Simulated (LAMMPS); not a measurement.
Chemical order in Al (fcc) with 50 % of Al sites Cu, bulk, by atom swaps with MD. The fcc solid solution is hypothetical at this composition: real AlCu forms an intermetallic compound of another structure.

Method: classical MD, pair style eam/alloy, file AlCu.eam.alloy; code LAMMPS.

| T (K) | Warren-Cowley parameter Al-Cu, first shell (negative: neighbours more often than at random; error set to 0.002 at least) | energy change from the random start to the swapped state |
|---|---|---|
| 340 | -0.157 ± 0.003 | -19 meV/atom |
| 570 | -0.128 ± 0.002 | -13 meV/atom |
| 800 | -0.120 ± 0.003 | -16 meV/atom |

Uncertainties are statistical and leave out the potential's own error. Each temperature has its own random start, and the energies of these starts differ by several meV/atom at 0 K, so the energy changes show no trend with temperature. At 340 K the order was still growing slightly at the end of the run.
